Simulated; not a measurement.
Consider a periodic stack without vacuum, rock-salt BaO (1 1 0) on cubic SrTiO3 (1 1 0) (film strained to the substrate, started from cuts of the bulks and a machine-learned relaxation; slabs Sr5Ti5O13 and Ba6O6, which can lie off the formulas): substrate slab Sr5Ti5O13, film Ba6O6, surface cells [[0, 1], [-1, 0]] and [[1, 0], [0, 1]], film strained by -0.1 and -0.1 %, outermost planes OSrTi/OSrTi and BaO/BaO as cut, which need not be the usual terminations and can put a slab off its formula. Its start:

```yaml
crystal:
  lattice:
    - [5.56747, 0.00000, 0.07092]
    - [0.00000, 3.93679, -0.02424]
    - [-1.05717, -1.47065, 27.79839]
  atoms:
    - { symbol: Sr, position: [0.29056, 0.97635, 0.04708] }
    - { symbol: Ti, position: [0.78669, 0.48572, 0.05854] }
    - { symbol: O, position: [0.78409, 0.98396, 0.04315] }
    - { symbol: Sr, position: [0.79569, 0.03523, 0.16027] }
    - { symbol: Ti, position: [0.29555, 0.53264, 0.15471] }
    - { symbol: O, position: [0.04956, 0.50818, 0.09784] }
    - { symbol: O, position: [0.53847, 0.50903, 0.09918] }
    - { symbol: O, position: [0.29583, 0.03216, 0.15314] }
    - { symbol: Sr, position: [0.30777, 0.07602, 0.25538] }
    - { symbol: Ti, position: [0.80789, 0.57582, 0.25574] }
    - { symbol: O, position: [0.55084, 0.55426, 0.20444] }
    - { symbol: O, position: [0.04672, 0.55379, 0.20329] }
    - { symbol: O, position: [0.80834, 0.07572, 0.25556] }
    - { symbol: Sr, position: [0.82137, 0.11568, 0.35181] }
    - { symbol: Ti, position: [0.32240, 0.61731, 0.35628] }
    - { symbol: O, position: [0.06476, 0.59697, 0.30673] }
    - { symbol: O, position: [0.56716, 0.59705, 0.30700] }
    - { symbol: O, position: [0.32210, 0.11816, 0.35827] }
    - { symbol: Sr, position: [0.33881, 0.15617, 0.45039] }
    - { symbol: Ti, position: [0.83720, 0.65830, 0.45556] }
    - { symbol: O, position: [0.57698, 0.64002, 0.41158] }
    - { symbol: O, position: [0.08588, 0.64022, 0.41203] }
    - { symbol: O, position: [0.83543, 0.16221, 0.46454] }
    - { symbol: Ba, position: [0.77053, 0.72905, 0.66402] }
    - { symbol: Ba, position: [0.25529, 0.20151, 0.59940] }
    - { symbol: Ba, position: [0.78653, 0.79203, 0.80656] }
    - { symbol: Ba, position: [0.27493, 0.26080, 0.73867] }
    - { symbol: Ba, position: [0.79881, 0.85875, 0.94508] }
    - { symbol: Ba, position: [0.29229, 0.33051, 0.88331] }
    - { symbol: O, position: [0.78651, 0.20498, 0.60689] }
    - { symbol: O, position: [0.27826, 0.72918, 0.66471] }
    - { symbol: O, position: [0.79694, 0.26319, 0.74361] }
    - { symbol: O, position: [0.28810, 0.79462, 0.81459] }
    - { symbol: O, position: [0.79534, 0.32680, 0.88478] }
    - { symbol: O, position: [0.28713, 0.86566, 0.96006] }
```

The start was prepared with a machine-learned potential, and the result is one local minimum, with the in-plane cell held and forces under 0.04 eV/Å; the film can end far from its bulk form.

Method: PBE (plane waves to 420 eV, PAW). Scalar-relativistic, without spin–orbit coupling; the runs are not spin-polarised; PBE gaps are too small against experiment. Its k-point mesh 4×6×1, Fermi–Dirac width 0.05 eV.

**Question.** Predict the relaxed interface.

**Answer.** The period is 26.33 Å and the heights between the nearest atoms of the two slabs at the two interfaces comes out as 2.45 and 2.45 Å. The Ba–Sr contacts across the interfaces within 1.22 times the sum of covalent radii is 8, mean 4.28 Å and the Ba–Ti contacts across the interfaces within 1.22 times the sum of covalent radii comes out as 4, mean 3.68 Å. The O–Sr contacts across the interfaces within 1.22 times the sum of covalent radii is 2, mean 2.46 Å and the Ba–O contacts across the interfaces within 1.22 times the sum of covalent radii is 2, mean 2.73 Å.
